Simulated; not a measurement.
Results of LDA (PAW) for pyrite PtAs2.

Run with plane-wave cutoff 520 eV, 6×6×6 k mesh, Fermi–Dirac smearing 0.01 eV, scalar-relativistic PAW data made under PBE.

Shape and atoms are relaxed at each volume.

Pressure at four volumes; x = ln(V/17.497 Å³). One pressure is withheld.

```csv
V (Å³/atom),x,P (GPa)
16.797,-0.0408,?
17.147,-0.0202,3.49
17.497,0.0000,0.00
18.196,0.0392,-5.83
```

Pass a parabola P(x) through the three rows shown, estimate the bulk modulus and its pressure derivative near zero pressure, and predict the withheld pressure.

Slopes between the rows: (0.00 − (3.49))/(0.0000 − (-0.0202)) = -172.77 and (-5.83 − (0.00))/(0.0392 − (0.0000)) = -148.72 GPa. Their difference over the span 0.0594 is c = 24.05/0.0594 = 404.9 GPa, so P(x) = 3.49 + (-172.77)(x − (-0.0202)) + 404.9 (x − (-0.0202))(x − (0.0000)). At the middle row B = −dP/dx = −[-172.77 + 404.9 × 0.0202] = 164.6 GPa, and B′ = dB/dP = 2c/B = 4.9. At x = -0.0408 the parabola gives 7.39 GPa; the run gives 7.42 GPa. The Birch–Murnaghan fit to the energies at all volumes has B0 = 164 GPa and B′ = 5.0.

Spin–orbit coupling is not included.
